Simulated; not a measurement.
CaF2, response to strain

Start from CaF₂ in the fluorite structure (space group Fm-3m, No. 225).

```yaml
crystal:
  lattice:
    - [0.00000, 2.71018, 2.71018]
    - [2.71018, 0.00000, 2.71018]
    - [2.71018, 2.71018, 0.00000]
  atoms:
    - { symbol: Ca, position: [0.00000, 0.00000, 0.00000] }
    - { symbol: F, position: [0.25000, 0.25000, 0.25000] }
    - { symbol: F, position: [0.75000, 0.75000, 0.75000] }
```

Cartesian axes are those of the cell as printed.

Strains are applied to the cell and any free atomic positions relax; under biaxial strain the out-of-plane vector relaxes too.

The values are results of PBEsol (PAW, no spin-orbit coupling), earlier PAW set, not measurements.

Notes on the quantities. energy relative to the base: free energy F; pressure: mean of the normal stresses, compression positive.

```json
[
 {"change": "base", "energy relative to the base": "0 meV/atom", "pressure": "-0.01 GPa", "shortest interatomic distance": "2.347 Å"},
 {"change": "biaxial strain −1.45 %, plane normal [001], relaxed out of plane", "energy relative to the base": "+3.3 meV/atom", "pressure": "1.88 GPa", "shortest interatomic distance": "2.331 Å"},
 {"change": "biaxial strain +0.62 %, plane normal [001], relaxed out of plane", "energy relative to the base": "…", "pressure": "…", "shortest interatomic distance": "…"},
 {"change": "biaxial strain +2.25 %, plane normal [001], relaxed out of plane", "energy relative to the base": "+7.5 meV/atom", "pressure": "-2.62 GPa", "shortest interatomic distance": "2.373 Å"},
 {"change": "biaxial strain +0.49 %, plane normal [110], relaxed out of plane", "energy relative to the base": "+0.3 meV/atom", "pressure": "-0.47 GPa", "shortest interatomic distance": "2.346 Å"},
 {"change": "isotropic strain −0.92 %", "energy relative to the base": "+2.8 meV/atom", "pressure": "2.54 GPa", "shortest interatomic distance": "2.325 Å"},
 {"change": "uniaxial strain ε_yy = −1.31 %", "energy relative to the base": "+1.2 meV/atom", "pressure": "1.17 GPa", "shortest interatomic distance": "2.337 Å"},
 {"change": "tensor shear ε_xy = −0.92 %", "energy relative to the base": "+0.5 meV/atom", "pressure": "0.01 GPa", "shortest interatomic distance": "2.337 Å"},
 {"change": "tensor shear ε_xz = −2.23 %", "energy relative to the base": "+2.7 meV/atom", "pressure": "0.11 GPa", "shortest interatomic distance": "2.322 Å"}
]
```

### Question
What belongs in the blanks?

### Answer

- biaxial strain +0.62 %, plane normal [001], relaxed out of plane, energy relative to the base: +0.6 meV/atom
- biaxial strain +0.62 %, plane normal [001], relaxed out of plane, pressure: -0.76 GPa
- biaxial strain +0.62 %, plane normal [001], relaxed out of plane, shortest interatomic distance: 2.354 Å

A biaxial case was relaxed in a doubled cell and then solved in the primitive one. No phonon test of stability was made.
